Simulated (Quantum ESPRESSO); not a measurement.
# Several settings converged on the (001) slab of CsPbCl3 (cut from a parent of space group no. 221; 5 atoms in the cell)

```xyz
5
Lattice="5.6380 0.0000 0.0000 0.0000 5.6380 0.0000 0.0000 0.0000 16.8190" Properties=species:S:1:pos:R:3 pbc="T T T"
Cs     0.0000     0.0000     9.8190
Pb     2.8190     2.8190     7.0000
Cl     2.8190     0.0000     7.0000
Cl     0.0000     2.8190     7.0000
Cl     2.8190     2.8190     9.8190
```

Base method: PBE, PseudoDojo standard norm-conserving (PBE) pseudopotentials (plane waves; Quantum ESPRESSO).

Base settings: ecutwfc = 65 Ry; occupations = smearing; smearing = fd; degauss = 0.0036749 Ry; potentials = {Cs: Cs.upf, Pb: Pb.upf, Cl: Cl.upf}; K_POINTS = automatic 2 2 1 0 0 0; conv_thr = 1e-11 Ry; mixing_beta = 0.4.

The count of work is k-points × plane waves × bands × iterations; it is no time. 

**The vacuum**

The mesh stays at the base's, so the ladder's end is converged at best in this setting alone.

Only quantities that move along the ladder and can be compared are tabulated; the gap is left out on so coarse a mesh.

```csv
vacuum between outermost atoms (Å),free energy less the last step's (meV/atom),largest difference of a force vector from the last step's (eV/Å),count of work / last
3.0,-348.98,0.537,0.15
5.0,-48.12,0.261,0.22
7.0,-11.74,0.176,0.28
14.0,-2.96,0.059,0.48
30.0,0.00,0.000,1.0
```

Smallest vacuum between outermost atoms (Å) that holds the free energy within 5 meV/atom: not settled: the last two steps still differ by 3.0 meV/atom, over half the tolerance, so the ladder does not show it.

Smallest vacuum between outermost atoms (Å) that holds the forces within 0.02 eV/Å: not settled: the last two steps still differ by 0.059 eV/Å, over half the tolerance, so the ladder does not show it.

**The k-point mesh**

Only quantities that move along the ladder and can be compared are tabulated.

```tsv
K_POINTS	free energy less the last step's (meV/atom)	largest difference of a force vector from the last step's (eV/Å)	count of work / last
automatic 1 1 1 0 0 0	-501.12	0.337	0.044
automatic 2 2 1 0 0 0	73.83	0.144	0.13
automatic 4 4 1 0 0 0	2.87	0.013	0.29
automatic 6 6 1 0 0 0	0.20	0.001	0.48
automatic 11 11 1 0 0 0	0.00	0.000	1.0
```

Coarsest K_POINTS that holds the free energy within 2 meV/atom of the last step, with all finer ones: automatic 6 6 1 0 0 0; the step before is off by 2.9 meV/atom.

Coarsest K_POINTS that holds the forces within 0.02 eV/Å of the last step, with all finer ones: automatic 4 4 1 0 0 0, at 0.29 of the last step's count of work; the step before is off by 0.14 eV/Å.

On the base run: the starting cell has typed, rounded lattice constants, without a prior relaxation at this level. The slab is cut from that crystal, and its faces are unrelaxed. Its lattice was rescaled by up to half a per cent. Spin polarisation is off, though cut faces can carry moments; a gap of a slab can lie between surface states. The two faces of this cut differ, and no dipole correction was used.
